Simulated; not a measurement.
Terminations of the (111) surface of fcc Ag, measured from the surface 'clean 1x1'. Atoms come from or go to: Ag: fcc Ag, Al: fcc Al, Br: ½ Br2(g), Cr: bcc Cr, antiferromagnetic, Ga: alpha gallium, Hf: hcp Hf, In: tetragonal indium, Mn: fcc-type Mn, layered antiferromagnet, Ni: fcc Ni, ferromagnetic, Sc: hcp Sc, Ti: hcp Ti, Zr: hcp Zr. ΔE is the energy of forming the row's surface from that one (negative: more stable at these reservoirs); the vacuum level's shift is aligned on the shared bottom. No zero-point or thermal terms. These are constructed structures in small cells; real faces may alloy, dewet or reconstruct in larger ones, and not all known structures of the face are among them. Slabs of about 12 Å, Fermi-Dirac smearing of 0.1 eV. Bottom of the slabs: a bare face, its two planes held. Relaxed from the named starts with such symmetry as they have, on meshes of like density; energies extrapolated to zero smearing; spin only where a row says so; no spin-orbit coupling, no U. Brackets mark spin-polarised runs, whose order is one that fits the cell. A dash marks a value that is undefined for that row (no clear gap, or no work function of a gapped slab) or was not read reliably on its mesh.

Level of theory: PBE (plane waves to 420 eV, PAW).

```tsv
surface	atoms added per 1x1	ΔE per 1x1 (eV)	shift of the vacuum level (eV)	work function (eV)
a layer of Ga in place of the second plane	-1 Ag, +1 Ga	-0.02	0.26	4.67
a layer of Sc in place of the second plane	-1 Ag, +1 Sc	-0.02	-0.50	3.93
a layer of Al in place of the third plane	-1 Ag, +1 Al	…	0.02	4.45
a pseudomorphic layer of Cr in the host's stacking [spin, 4.3 μB a cell]	+1 Cr	1.67	-0.32	4.09
a layer of Cr in place of the third plane [spin, 3.8 μB a cell]	-1 Ag, +1 Cr	1.32	-0.04	4.41
a layer of In in place of the second plane	-1 Ag, +1 In	0.27	0.26	4.65
(√3x√3)R30° layer of Br, one a cell, on the site that continues the host's stacking	+0.333 Br	-0.50	1.01	5.42
a layer of Ti in place of the third plane	-1 Ag, +1 Ti	0.15	-0.11	4.32
a layer of Hf in place of the third plane	-1 Ag, +1 Hf	0.15	-0.16	4.27
a pseudomorphic layer of Ni in the other hollow [spin, 0.6 μB a cell]	+1 Ni	1.15	0.31	4.73
a pseudomorphic layer of Mn in the host's stacking [spin, 4.1 μB a cell]	+1 Mn	1.02	-0.37	4.05
a pseudomorphic layer of Zr in the host's stacking	+1 Zr	…	-0.06	4.36
```

### Question
Complete the blanks.

### Answer

- a layer of Al in place of the third plane, ΔE per 1x1 (eV): -0.13
- a pseudomorphic layer of Zr in the host's stacking, ΔE per 1x1 (eV): 0.64
